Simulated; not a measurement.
The starting structures come from a database of crystals and need not be the phases stable at ambient conditions.

Evanescent states of BaTiO₃ (R3m, not sure to be the ambient phase, 5 atoms a cell, 13.1 Å³ an atom, -2 GPa at this level) along the normal of (100) in hexagonal axes (a plane that contains the polar threefold axis, not a face of the pseudocubic cube)

Calculation: r2SCAN (plane waves, PAW).

The gap is the functional's own, uncorrected, and κ follows it; spin-orbit coupling is left out. Mid-gap values are interpolated between the computed energies.

Energies count from the valence-band top; κ is the least over a 6×4 mesh across the current.

```tsv
E (eV)	κ (1/Å)	where
0.07	0.137	off Γ
0.21	0.221	off Γ
0.35	0.272	off Γ
0.49	0.310	off Γ
0.63	0.339	off Γ
0.77	0.351	Γ
0.91	0.357	Γ
1.05	0.360	Γ
1.19	0.361	off Γ
1.33	0.358	off Γ
1.47	0.354	Γ
1.61	0.346	Γ
1.75	0.336	Γ
1.89	0.323	Γ
2.03	0.307	Γ
2.17	0.286	Γ
2.31	0.259	Γ
2.45	0.222	Γ
2.59	0.169	Γ
2.73	0.065	Γ
```

How thick must the barrier be to attenuate the transmission by 10^4 when the electrodes' Fermi level lies at 1.61 eV, and what attenuation does that film give at 2.17 eV?

d = 4 ln 10 / (2 × 0.346) = 13.3 Å. At 2.17 eV it gives 4 × 0.286/0.346 = 3.3 decades.
